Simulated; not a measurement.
# Worked sum: reaction energy

Consider the reaction energy. Reaction: CaC16 (Cm) → 10 C (graphite) + CaC6 (P6/mmm). The sign is products less reactants.

CaC6 (P6/mmm), 7 atoms in the cell; this is a structure built by hand that this text hasn't matched to a measured one. Conventional cell: a = 4.3291 Å, b = 4.3291 Å, c = 4.4970 Å, α = 90.00°, β = 90.00°, γ = 120.00°.

CaC16 (Cm), 17 atoms in the cell; this is a structure built by hand that this text hasn't matched to a measured one. Conventional cell: a = 8.5979 Å, b = 4.9643 Å, c = 7.9075 Å, α = 90.00°, β = 100.22°, γ = 90.00°.

Method: PAW, neutral cells at 0 K with nuclei at rest, on structures from PBE+D3(BJ). The program runs with its default PAW set. Other levels take these structures. The lattices are those relaxed with PBE+D3(BJ), so at other levels the solids can be strained. Larger cells are relaxed on a coarser mesh till forces fall under 0.03 eV/Å, which some starts already meet. A dispersion term (D3(BJ), or D4 for r2SCAN) was computed beside these levels and is taken off wherever the name lacks it.

Total energies of the cells in eV, at zero smearing width. They compare only within one column; the weights balance every element.

```
cell           atoms  weight          PBE
-------------  -----  ------  -----------
C (graphite)       4    +5/2  -1003.71719
CaC6 (P6/mmm)      7      +1  -3322.69108
CaC16 (Cm)        17      −1  -5831.87889
```

PBE: 5/2 × (-1003.71719) + (-3322.69108) − (-5831.87889) = -0.105 eV.

What follows from the PBE value: Per mole of the reaction as written, -0.105 eV × 96.485 = -10.1 kJ. Plain PBE lacks the dispersion that binds graphite's layers, so this value can be far off.
